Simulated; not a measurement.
C on the B site in zinc-blende BN, relaxed from 2 sites or starts (the B site; the B site, started 0.95 Å off site, one bond broken); at each charge the lowest end counts.

Method: PBE, PAW (plane waves to 420 eV). Details: 64-site cell; 2×2×2 shifted k-points; host gap 4.46 eV; charged states image-corrected; not converged in cell size.

| charge | neighbours at the lowest end (Å) | corrected energy + q E_VBM, against the first (eV) |
|---|---|---|
| +1 | N 1.51, N 1.51, N 1.51, N 1.51 | 0.00 |
| 0 | N 1.46, N 1.46, N 1.46, N 2.04, B 2.36, B 2.36, B 2.36 | 4.33 |
| −1 | N 1.48, N 1.48, N 1.48, B 2.07, B 2.07, B 2.07, N 2.35 | 8.55 |

Charges from +1 to −1 were run. The lines E(q) + q E_F give the stable charge, which changes above the valence-band maximum at (+1/−1) at 4.28 eV. The neutral charge is skipped in this cell, as (+1/0) at 4.33 eV lies above (0/−1) at 4.22 eV: negative-U behaviour, but by less than the image corrections of the charged states (0.30 and 0.37 eV), so a larger cell could undo it.
